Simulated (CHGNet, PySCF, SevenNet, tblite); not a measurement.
**Ladder of methods for the cohesive energy of antifluorite K₂S**

Reference value: 2.9 ± 0.03 eV/atom (worked out here from tabulated enthalpies at 298 K, copied from a table, unchecked, brought to a static lattice with a Debye model, atoms in their spin–orbit ground levels; inputs from the CRC Handbook).

| level (code) | value (eV/atom) | cell (Å³/atom) | error (eV/atom) |
|---|---|---|---|
| GFN1-xTB (tblite) | 5.18 | 30.12 | +2.28 |
| IPEA1-xTB (tblite) | 5.88 | 37.33 | +2.98 |
| CHGNet 0.3.0 | 2.52 | 34.71 | -0.38 |
| SevenNet-0 | 2.20 | 34.62 | -0.70 |
| PBE (PySCF) | 2.66 ± 0.04 | 34.63 | -0.24 |

A ± on a computed value is a rough bar: the spread of its extrapolation, a floor set from checks against published values, or a statistical error. GFN1-xTB, IPEA1-xTB: the free atoms are run in the same model without spin. GFN1-xTB: the method was fitted mainly to molecules. GFN1-xTB, IPEA1-xTB: the run uses a supercell at the zone centre in place of a k mesh. IPEA1-xTB: this parameter set was refitted to ionisation energies, not structures. CHGNet 0.3.0, SevenNet-0: free atoms can lie outside what these potentials were trained on. CHGNet 0.3.0: the energies of CHGNet 0.3.0 can hold anion corrections fitted to measured formation enthalpies. Each level is taken at its own relaxed cell.

Machine-learned potentials (CHGNet 0.3.0, SevenNet-0) are trained on DFT data: a solid inside that data is no test of them.

Differences are worked out from the printed values.
